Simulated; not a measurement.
# HfO₂ (Pnma, No. 62, 12 atoms in the cell; start mp-741; a measured phase of this formula has another space group): formation enthalpy by level of theory

No measured value is used here.

```csv
level (code),value (eV/atom)
PBE-D3(BJ),-3.428
PBE-D4,-3.458
r²SCAN-D4,-3.746
r²SCAN+rVV10,-3.775
```

Density-functional levels without +SOC have no spin–orbit coupling, which shifts binding energies of heavy elements. PBE-D3(BJ), PBE-D4, r²SCAN-D4, r²SCAN+rVV10: the relaxation could not lower the start's symmetry, so the cell can be a saddle point above a distorted one. Each level is taken at its own relaxed cell. The program's density-functional and Hartree–Fock values are scalar-relativistic unless marked +SOC, with PAW data made under PBE.

A start named mp-… is a Materials Project structure, which need not be a measured phase.

The program is a quantum-chemistry and plane-wave code.
